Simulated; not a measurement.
A structure of TiO2-1T on TiO2-1T off equilibrium:

```xyz
42
Lattice="7.8764 0.0000 0.0000 -3.9382 6.8212 0.0000 0.0000 0.0000 25.8760" Properties=species:S:1:pos:R:3 pbc="T T T"
O      1.6878     0.3248     9.0000
O      1.1252     3.2482     9.0000
O      0.5626     6.1715     9.0000
O      3.9382     2.2737     9.0000
O      3.3756     5.1971     9.0000
O      6.7512     1.2993     9.0000
O     -1.6878     4.2226     9.0000
Ti     0.0000     0.0000    10.1566
Ti    -0.5626     2.9234    10.1566
Ti    -1.1252     5.8467    10.1566
Ti     2.2504     1.9489    10.1566
Ti     1.6878     4.8723    10.1566
Ti     5.0634     0.9745    10.1566
Ti     4.5008     3.8978    10.1566
O      0.5626     1.6241    11.3132
O      0.0000     4.5474    11.3132
O      3.3756     0.6496    11.3132
O      2.8130     3.5730    11.3132
O      2.2504     6.4963    11.3132
O      5.6260     2.5985    11.3132
O     -2.8130     5.5219    11.3132
O      4.5008     5.1971    14.5632
O      6.1886     0.3248    14.5632
O     -1.1252     3.2482    14.5632
O     -0.5626     6.1715    14.5632
O      1.1252     1.2993    14.5632
O      1.6878     4.2226    14.5632
O      3.9382     2.2737    14.5632
Ti    -1.6878     4.8723    15.7198
Ti     0.0000     0.0000    15.7198
Ti     0.5626     2.9234    15.7198
Ti     1.1252     5.8467    15.7198
Ti     2.8130     0.9745    15.7198
Ti     3.3756     3.8978    15.7198
Ti     5.6260     1.9489    15.7198
O      5.0634     3.5730    16.8764
O      2.8130     5.5219    16.8764
O     -0.5626     1.6241    16.8764
O      0.0000     4.5474    16.8764
O     -2.2504     6.4963    16.8764
O      2.2504     2.5985    16.8764
O      4.5008     0.6496    16.8764
```

Computed with PBE+D3(BJ) (plane waves to 420 eV, PAW). No spin–orbit coupling; the runs are not spin-polarised. Its k-point mesh 4×4×1, Fermi–Dirac width 0.01 eV. A dipole correction is on.

Problem. What forces act on the atoms (eV/Å, in the order given)?

Solution. 
```csv
atom,Fx,Fy,Fz
O1,0.000,0.000,3.212
O2,0.000,0.001,3.212
O3,-0.001,0.000,3.212
O4,0.000,0.000,3.212
O5,0.000,-0.001,3.212
O6,-0.001,0.000,3.212
O7,0.000,-0.001,3.212
Ti8,0.000,0.000,0.050
Ti9,0.000,0.000,0.053
Ti10,0.000,0.000,0.053
Ti11,0.000,0.000,0.052
Ti12,0.000,0.000,0.053
Ti13,0.000,0.000,0.052
Ti14,0.000,0.000,0.052
O15,-0.003,0.001,-3.194
O16,0.000,0.000,-3.186
O17,0.000,0.002,-3.187
O18,0.002,-0.001,-3.187
O19,0.001,-0.003,-3.194
O20,-0.002,-0.002,-3.187
O21,0.002,0.002,-3.194
O22,-0.003,-0.001,3.194
O23,0.001,0.003,3.194
O24,0.002,0.001,3.187
O25,0.000,-0.002,3.187
O26,0.002,-0.002,3.194
O27,-0.002,0.002,3.187
O28,0.000,0.000,3.186
Ti29,0.000,0.000,-0.052
Ti30,0.000,0.000,-0.050
Ti31,0.000,0.000,-0.052
Ti32,0.000,0.000,-0.052
Ti33,0.000,0.000,-0.053
Ti34,0.000,0.000,-0.053
Ti35,0.000,0.000,-0.053
O36,0.000,-0.001,-3.212
O37,-0.001,0.000,-3.212
O38,0.000,0.001,-3.212
O39,0.000,0.000,-3.212
O40,0.000,0.000,-3.212
O41,0.000,0.001,-3.212
O42,-0.001,0.000,-3.212
```
